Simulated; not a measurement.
H on the 1x1 (001) surface of tetragonal MoSi2 (cut with top plane Si), one in a 2x2 cell, energies for each (41.4 Å²). Energies are against ½ H2(g), without zero-point or thermal terms; each row is named by its start.

Host crystal: tetragonal MoSi2, a metal or without a clear band gap (PBE).

All values below come from PBE (plane waves to 420 eV, PAW).

Set-up: 25 atoms, 6.3 Å thick at the start under the adsorbate (thin: gaps and levels are the slab's own); mesh 5x5x1; 0.1 eV smearing; dipole correction on; 12 atoms held, the rest relaxed; each run with such symmetry as its start has; no spin, no spin-orbit, no U, no dispersion correction.

A negative adsorption energy means that the adsorbate is more stable on the surface than in its reference. Heights count from the host atoms within 0.3 Å of the top one.

```json
[
 {"starting site": "top Si", "E_ads (eV)": "-0.49", "height (Å)": "1.57", "nearest host atom (Å)": "Si 1.50", "bonded to": "Si", "Δ work function (eV)": "0.01", "lateral drift (Å)": "0.0"},
 {"starting site": "over Mo at depth 1.2 Å", "E_ads (eV)": "0.25", "height (Å)": "0.57", "nearest host atom (Å)": "Mo 1.78", "bonded to": "Mo", "Δ work function (eV)": "-0.02", "lateral drift (Å)": "0.0"},
 {"starting site": "bridge Si-Si (span 3.2 Å)", "E_ads (eV)": "0.54", "height (Å)": "1.28", "nearest host atom (Å)": "Si 1.82", "bonded to": "2 Si", "Δ work function (eV)": "0.10", "lateral drift (Å)": "0.0"}
]
```
